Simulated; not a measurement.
**(Ge)7/(CdS)7 zinc blende (110) superlattice on GaAs (CdS held in this type, which need not be the stable form) (the substrate's cell is 0.1 % off cubic on its mesh, so the two in-plane strains differ)**

A (110) superlattice of 7 layers of Ge and 7 of CdS (both in the zinc blende type), in-plane lattice that of GaAs; the cell holds Ge14Cd7S7 (CdS held in this type, which need not be the stable form); the substrate's cell, relaxed on its own mesh, departs from cubic by 0.1 %. Offsets are the edge of CdS less that of Ge.

Methods: PBE (plane waves to 420 eV, PAW); HSE06 (plane waves to 420 eV, PAW); HSE06 with spin-orbit coupling (plane waves to 420 eV, PAW). Geometries and values that name no level are of the first. Values not marked SOC have no spin–orbit coupling; PBE gaps are too small against experiment. Its k-point mesh 8×6×1, Fermi–Dirac width 0.01 eV. HSE06 ran on meshes of its own (4×3×1, 5×4×5); its edges and gaps are taken over the mesh and over extra points off it, mostly where PBE has its edges.

```
Property                                                                                           Result
------------------------------------------------------------------------  -------------------------------
period                                                                                            29.44 Å
in-plane lattice vector                                                                           4.064 Å
strain of bulk Ge held on this lattice, in plane and along the normal     -0.24 and -0.34 %, then +0.22 %
strain of bulk CdS held on this lattice, in plane and along the normal    -3.00 and -3.10 %, then +3.13 %
PBE gap of the superlattice over the mesh and listed points off it                          under 0.05 eV
HSE06 gap of the superlattice over the mesh and listed points off it                              0.33 eV
HSE06+SOC gap of the superlattice over the mesh and listed points off it                          0.30 eV
valence offset with the HSE06 line-up                                                            -1.87 eV
conduction offset with the HSE06 line-up                                                         -0.17 eV
```

```xyz
28
Lattice="4.0642 0.0000 0.0000 0.0000 5.7418 0.0000 0.0000 0.0000 29.4414" Properties=species:S:1:pos:R:3 pbc="T T T"
Ge     0.0000    -0.1255     0.0877
Ge     2.0321     1.2829    -0.0054
Ge     2.0321     2.5941     2.0855
Ge     0.0000     4.0299     2.0407
Ge     0.0000    -0.2574     4.0881
Ge     2.0321     1.1834     4.1192
Ge     2.0321     2.6114     6.1458
Ge     0.0000     4.0542     6.1458
Ge     0.0000    -0.2574     8.2035
Ge     2.0321     1.1834     8.1724
Ge     2.0321     2.5941    10.2061
Ge     0.0000     4.0299    10.2510
Ge     0.0000    -0.1255    12.2040
Ge     2.0321     1.2829    12.2971
Cd     2.0321     2.9207    14.3012
S      0.0000     4.5416    14.3238
Cd     0.0000     0.2311    16.5151
S      2.0321     1.7366    16.5748
Cd     2.0321     3.0946    18.7249
S      0.0000     4.6114    18.6856
Cd     0.0000     0.2093    20.8665
S      2.0321     1.7267    20.8665
Cd     2.0321     3.0946    23.0082
S      0.0000     4.6114    23.0474
Cd     0.0000     0.2311    25.2180
S      2.0321     1.7366    25.1582
Cd     2.0321     2.9207    27.4318
S      0.0000     4.5416    27.4093
```
